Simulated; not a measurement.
Subject: the strain energy of ZnS, cell A over cell B. The value is E(A) − E(B), in meV per atom.

A: ZnS (wurtzite, P6₃mc), 4 atoms in the cell, strained: lattice held at the given values, k-point mesh 9×9×5 on the run's own vectors.
```yaml
crystal:
  lattice:
    - [3.65357, 0.00000, 0.00000]
    - [-1.82678, 3.16408, 0.00000]
    - [0.00000, 0.00000, 6.36274]
  atoms:
    - { symbol: Zn, position: [0.33333, 0.66667, 0.00657] }
    - { symbol: Zn, position: [0.66667, 0.33333, 0.50657] }
    - { symbol: S, position: [0.33333, 0.66667, 0.36843] }
    - { symbol: S, position: [0.66667, 0.33333, 0.86843] }
```

B: ZnS (wurtzite, P6₃mc), 4 atoms in the cell, strained: lattice held at the given values, k-point mesh 9×9×5 on the run's own vectors.
```xyz
4
Lattice="3.8058 0.0000 0.0000 -1.9029 3.2959 0.0000 0.0000 0.0000 6.2380" Properties=species:S:1:pos:R:3 pbc="T T T"
Zn     0.0000     2.1973     0.0012
Zn     1.9029     1.0986     3.1202
S      0.0000     2.1973     2.3381
S      1.9029     1.0986     5.4571
```

Plane-wave PAW calculations with the program, its PAW set soft_1, cutoff 420 eV, 500 eV for r2SCAN. The structures are at rest with PBE, within the held lattices; other levels are single points on them. HSE06 runs on coarser k-point meshes, mended by the PBE difference between the two meshes. Neutral cells; Fermi-Dirac smearing of at most 0.05 eV in the solids, energies taken to zero width. The lattices are those relaxed with PBE or held as stated, so at other levels the solids can be strained, which adds to the spread. A dispersion term (D3(BJ), or D4 for r2SCAN) was computed beside these levels and is taken off wherever the name lacks it. No zero-point or thermal terms.

**Question.** Estimate the value that PBE returns for this input.

**Answer.** 49 meV/atom for A less B, so ZnS (wurtzite, P6₃mc) (B) lies lower.

**Question.** What do the other levels give, and how wide is the spread?

**Answer.** 
| Functional | value (meV/atom) | less PBE |
|---|---|---|
| r2SCAN | 34 | -15 |
| HSE06 | 46 | -3 |

The levels shown span 15 meV/atom, from r2SCAN (34) to PBE (49).
